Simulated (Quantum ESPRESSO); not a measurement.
**A self-consistent single point of YbCuPb (P6_3/mmc, 6 atoms in the cell) with Quantum ESPRESSO**

Level of theory: PBEsol, SSSP 1.1.2 efficiency (PBE) pseudopotentials (plane waves; Quantum ESPRESSO 7.5).

Input:

```fortran
&control
  calculation = 'scf'
  outdir = './out'
  pseudo_dir = './'
  tprnfor = .true.
  tstress = .true.
/
&system
  ibrav = 0
  nat = 6
  ntyp = 3
  ecutwfc = 55
  ecutrho = 440
  occupations = 'smearing'
  smearing = 'fermi-dirac'
  degauss = 0.0073499
  input_dft = 'pbesol'
/
&electrons
  conv_thr = 1.0d-9
  mixing_beta = 0.7
/
ATOMIC_SPECIES
Yb   173.0540  Yb.GGA-PBE-paw-v1.0.UPF
Cu    63.5460  Cu_pbe_v1.2.uspp.F.UPF
Pb   207.2000  Pb.pbe-dn-kjpaw_psl.0.2.2.UPF
ATOMIC_POSITIONS crystal
Yb    0.00000000    0.00000000    0.50000000
Yb    0.00000000    0.00000000    0.00000000
Cu    0.66666667    0.33333333    0.25000000
Cu    0.33333333    0.66666667    0.75000000
Pb    0.66666667    0.33333333    0.75000000
Pb    0.33333333    0.66666667    0.25000000
K_POINTS automatic
5 5 3  0 0 0
CELL_PARAMETERS bohr
   9.11818110     0.00000000     0.00000000
  -4.55909055     7.89657647     0.00000000
   0.00000000     0.00000000    13.87846991
```

Log, with long lists cut:

```
     file Pb.pbe-dn-kjpaw_psl.0.2.2.UPF: wavefunction(s)  6S renormalized

     Message from routine setup:
     using ibrav=0 with symmetry is DISCOURAGED, use correct ibrav instead
     G-vector sticks info
     --------------------
     sticks:   dense  smooth     PW     G-vecs:    dense   smooth      PW
     Sum        2527    1261    361               155859    55073    8219

     bravais-lattice index     =            0
     lattice parameter (alat)  =       9.1182  a.u.
     unit-cell volume          =     999.2833 (a.u.)^3
     number of atoms/cell      =            6
     number of atomic types    =            3
     number of electrons       =       114.00
     number of Kohn-Sham states=           68
     kinetic-energy cutoff     =      55.0000  Ry
     charge density cutoff     =     440.0000  Ry
     scf convergence threshold =      1.0E-09
     mixing beta               =       0.7000
     number of iterations used =            8  plain     mixing
     Exchange-correlation= PBESOL
                           (   1   4  10   8   0   0   0)

     crystal axes: (cart. coord. in units of alat)
               a(1) = (   1.000000   0.000000   0.000000 )
               a(2) = (  -0.500000   0.866025   0.000000 )
               a(3) = (   0.000000   0.000000   1.522066 )

     reciprocal axes: (cart. coord. in units 2 pi/alat)
               b(1) = (  1.000000  0.577350 -0.000000 )
               b(2) = (  0.000000  1.154701  0.000000 )
               b(3) = (  0.000000 -0.000000  0.657002 )

     ./Yb.GGA-PBE-paw-v1.0.UPF
     Pseudo is Projector augmented-wave + core cor, Zval = 24.0
     Shape of augmentation charge: BESSEL
     Using radial grid of 1117 points,  8 beta functions with:
     Q(r) pseudized with 0 coefficients

     ./Cu_pbe_v1.2.uspp.F.UPF
     Pseudo is Ultrasoft + core correction, Zval = 19.0
     Using radial grid of  867 points,  6 beta functions with:
     Q(r) pseudized with  8 coefficients,  rinner =    1.150   1.150   1.150
                                                       1.150   1.150

     ./Pb.pbe-dn-kjpaw_psl.0.2.2.UPF
     Pseudo is Projector augmented-wave + core cor, Zval = 14.0
     Shape of augmentation charge: PSQ
     Using radial grid of 1281 points,  6 beta functions with:
     Q(r) pseudized with 0 coefficients

     atomic species   valence    mass     pseudopotential
     Yb               24.00   173.05400     Yb( 1.00)
     Cu               19.00    63.54600     Cu( 1.00)
     Pb               14.00   207.20000     Pb( 1.00)

     24 Sym. Ops., with inversion, found (12 have fractional translation)

   Cartesian axes

     site n.     atom                  positions (alat units)
         1        Yb     tau(   1) = (   0.0000000   0.0000000   0.7610328  )
         2        Yb     tau(   2) = (   0.0000000   0.0000000   0.0000000  )
         3        Cu     tau(   3) = (   0.5000000   0.2886751   0.3805164  )
         4        Cu     tau(   4) = (  -0.0000000   0.5773503   1.1415492  )
         5        Pb     tau(   5) = (   0.5000000   0.2886751   1.1415492  )
         6        Pb     tau(   6) = (  -0.0000000   0.5773503   0.3805164  )

     number of k points=    10  Fermi-Dirac smearing, width (Ry)=  0.0073
                       cart. coord. in units 2pi/alat
        k(    1) = (   0.0000000   0.0000000   0.0000000), wk =   0.0266667
        k(    2) = (   0.0000000   0.0000000   0.2190006), wk =   0.0533333
        k(    3) = (   0.0000000   0.2309401   0.0000000), wk =   0.1600000
   [... 7 lines left out ...]

     Dense  grid:   155859 G-vectors     FFT dimensions: (  64,  64,  96)

     Smooth grid:    55073 G-vectors     FFT dimensions: (  45,  45,  72)

     Initial potential from superposition of free atoms

     starting charge     111.9873, renormalised to     114.0000

     Self-consistent Calculation

     iteration #  1     ecut=    55.00 Ry     beta= 0.70
     Davidson diagonalization with overlap
     ethr =  1.00E-02,  avg # of iterations =  2.7

     total energy              =   -4519.47417694 Ry
     estimated scf accuracy    <      10.84451401 Ry

     iteration #  2     ecut=    55.00 Ry     beta= 0.70
     Davidson diagonalization with overlap
     ethr =  9.51E-03,  avg # of iterations =  7.5

     total energy              =   -4513.97832448 Ry
     estimated scf accuracy    <     264.98777382 Ry

     iteration #  3     ecut=    55.00 Ry     beta= 0.70
     Davidson diagonalization with overlap
     ethr =  9.51E-03,  avg # of iterations =  5.4

     total energy              =   -4531.25752473 Ry
     estimated scf accuracy    <      10.56758281 Ry

   [... 24 blocks of this kind left out ...]

     iteration # 28     ecut=    55.00 Ry     beta= 0.70
     Davidson diagonalization with overlap
     ethr =  5.41E-12,  avg # of iterations =  5.4

     total energy              =   -4530.88113205 Ry
     estimated scf accuracy    <          1.8E-09 Ry

     iteration # 29     ecut=    55.00 Ry     beta= 0.70
     Davidson diagonalization with overlap
     ethr =  1.58E-12,  avg # of iterations =  3.6

     End of self-consistent calculation

          k = 0.0000 0.0000 0.0000 (  6861 PWs)   bands (ev):

   -99.9929 -99.9929 -57.4211 -57.4211 -57.4211 -57.4211 -57.3579 -57.3579
   -39.6927 -39.6866 -12.0699 -11.9286 -11.9286 -11.9064 -11.9064 -11.8674
    -4.1609  -4.1609  -4.1558  -4.1548  -4.1416  -4.1416  -4.1310  -4.1310
   [... 6 lines left out ...]

          k = 0.0000 0.0000 0.2190 (  6897 PWs)   bands (ev):

   -99.9929 -99.9929 -57.4211 -57.4211 -57.4211 -57.4211 -57.3579 -57.3579
   -39.6912 -39.6881 -12.0202 -11.9231 -11.9230 -11.9190 -11.9120 -11.9120
    -4.1553  -4.1548  -4.1535  -4.1535  -4.1394  -4.1394  -4.1378  -4.1378
   [... 6 lines left out ...]

   [... 8 blocks of this kind left out ...]

     the Fermi energy is    12.3165 ev

!    total energy              =   -4530.88113205 Ry
     estimated scf accuracy    <          1.8E-11 Ry
     smearing contrib. (-TS)   =      -0.02165668 Ry
     internal energy E=F+TS    =   -4530.85947537 Ry

     The total energy is F=E-TS. E is the sum of the following terms:
     one-electron contribution =   -1483.71848083 Ry
     hartree contribution      =     739.66857144 Ry
     xc contribution           =    -240.29364863 Ry
     ewald contribution        =   -1158.93294062 Ry
     one-center paw contrib.   =   -2387.58297674 Ry

     convergence has been achieved in  29 iterations

     Forces acting on atoms (cartesian axes, Ry/au):

     atom    1 type  1   force =     0.00000000    0.00000000   -0.00000000
   [... zero for the other atoms too ...]

     Total force =     0.000000     Total SCF correction =     0.000000

          total   stress  (Ry/bohr**3)                   (kbar)     P=      -67.75
  -0.00049876   0.00000000   0.00000000          -73.37        0.00        0.00
   0.00000000  -0.00049876  -0.00000000            0.00      -73.37       -0.00
   0.00000000  -0.00000000  -0.00038413            0.00       -0.00      -56.51

   JOB DONE.
```

The run converged in 29 iterations.

The starting cell comes from a database of computed structures (which also holds hypothetical and non-ambient phases and stackings), without a prior relaxation at this level. Its lattice was rescaled by a random factor within 2.5 % of one. Spin polarisation is off. With a pressure of about -7 GPa the cell is away from its equilibrium volume at this level.

Cost on one core of a shared machine: roughly 7 min.
